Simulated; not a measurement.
Abridged output:

```
Relaxation: its limit of steps is 50 (relax.max_steps)
Pseudopotential: Tl, paw, valence charge 13
Pseudopotential: Bi, paw, valence charge 15
Pseudopotential: S, paw, valence charge 6
Crystal: 4 atoms, lattice volume = 102.022 Å³
Basis set: ecut = 420 eV, 2001 PW (Γ), exchange–correlation on 108×108×108 points (8 copies of the dense FFT grid, shifted against one another)
Bands: 24, of which v1, the nominal top of the filled ones, is band 20 counted from 1 (19 counted from 0)
Symmetry: 4 space group operations
k-points: 205 of 729
Functional: x = pbesol(κ = 0.804, μ = 0.12345679012345678), c = pbesol(β = 0.046)
SCF iter   1: F=—  HF=-25309.162619 eV  |F-HF|=—  |Δ(HF+E_count)|=         —  Δρ=4.78e-3  dr2=4.29e-2  ethr=1.77e-3  ⟨swp⟩=6.4  Hψ=24188  notcnv=0
SCF iter   2: F=—  HF=-25309.151008 eV  |F-HF|=—  |Δ(HF+E_count)|=   1.16e-2  Δρ=2.06e-3  dr2=7.86e-3  ethr=1.07e-4  ⟨swp⟩=1.7  Hψ=7236  notcnv=0
SCF 1 converged in 10 iterations: F = -25309.148861 eV  dr2 = 1.87e-11
relax step   1: F+E_penalty+E_count = -25309.14886111 eV  Δ(F+E_penalty+E_count) = +0.000e0 eV  max|allowed force component| = 1.013e-1 eV/Å  Δτ_max = 0.0000 Å  (10 SCF iters, accepted)
Crystal: 4 atoms, lattice volume = 102.022 Å³
SCF iter   1: F=—  HF=-25309.150372 eV  |F-HF|=—  |Δ(HF+E_count)|=         —  Δρ=6.94e-4  dr2=6.12e-4  ethr=1.43e-6  ⟨swp⟩=2.0  Hψ=18627  notcnv=0
SCF iter   2: F=—  HF=-25309.150273 eV  |F-HF|=—  |Δ(HF+E_count)|=   9.85e-5  Δρ=4.05e-4  dr2=2.40e-4  ethr=1.43e-6  ⟨swp⟩=1.1  Hψ=4935  notcnv=0
SCF 2 converged in 8 iterations: F = -25309.150212 eV  dr2 = 2.89e-10
relax step   2: F+E_penalty+E_count = -25309.15021187 eV  Δ(F+E_penalty+E_count) = -1.351e-3 eV  max|allowed force component| = 7.400e-2 eV/Å  Δτ_max = 0.0312 Å  (8 SCF iters, accepted)
Crystal: 4 atoms, lattice volume = 102.022 Å³
SCF iter   1: F=—  HF=-25309.151247 eV  |F-HF|=—  |Δ(HF+E_count)|=         —  Δρ=2.73e-4  dr2=9.39e-5  ethr=2.35e-6  ⟨swp⟩=3.5  Hψ=13872  notcnv=0
SCF iter   2: F=—  HF=-25309.151243 eV  |F-HF|=—  |Δ(HF+E_count)|=   4.44e-6  Δρ=1.59e-4  dr2=3.70e-5  ethr=2.35e-7  ⟨swp⟩=1.0  Hψ=6560  notcnv=0
SCF 3 converged in 8 iterations: F = -25309.151222 eV  dr2 = 4.52e-11
relax step   3: F+E_penalty+E_count = -25309.15122189 eV  Δ(F+E_penalty+E_count) = -1.010e-3 eV  max|allowed force component| = 6.560e-4 eV/Å  Δτ_max = 0.0122 Å  (8 SCF iters, accepted)
SCF converged after 8 iterations
Free energy (F): -25309.151222 eV
Internal energy: -25309.151018 eV  (E = F + TS)
E sigma→0 (E₀):  -25309.151120 eV
Entropy (-TS):   -0.000203 eV (-0.051 meV/atom)
Fermi energy:    8.743415 eV
--- Forces (eV/Å), atoms counted from 1 ---
  atom   1  Tl     0.00000000     0.00000000     0.00000000
  atom   2  Bi     0.00000000     0.00000000     0.00000000
  atom   3  S      0.00000000    -0.00013883     0.00065600
  atom   4  S     -0.00000000     0.00013883    -0.00065600
--- Stress (GPa, compression-positive) ---
        2.213810      -0.000000      -0.000000
       -0.000000       0.665408       0.445339
       -0.000000       0.445339       0.930247
  P = ⅓ Tr σ = 1.2698 GPa (12.698 kbar)
--- Relaxed structure (3 steps of the walk, 3 accepted, 0 SCFs on fresh bases) ---
  atoms:
    - { symbol: Tl, position: [0.5000000000000001, 0.5000000000000001, 0.5000000000000001] }
    - { symbol: Bi, position: [-2.248579892242525e-35, -2.248579892242525e-35, 1.8340856891175467e-35] }
    - { symbol: S, position: [0.2587559649063461, 0.2587559649063461, 0.2642674887708661] }
    - { symbol: S, position: [0.7412440350936542, 0.7412440350936542, 0.7357325112291342] }
```

Task: What was computed, and what are the main results?

Result: TlBiS2, 4 atoms in the cell, with PBEsol/PAW, without spin-orbit coupling. The last SCF converged to F = -25309.151222 eV, or -6327.2878 eV per atom, at a pressure of 1.27 GPa. The total energy compares only with runs of the same code, potentials and settings.

Spin-orbit coupling, missing from the scalar runs, can matter with Bi and Tl. The cells carry an imposed strain or load. Whether these cells are dynamically stable was not tested. The cell was made from TlBiS$_{2}$ (space group R-3m, No. 166) by this change: uniaxial strain ε_xx = −2.40 %.

Keys are those of the program.
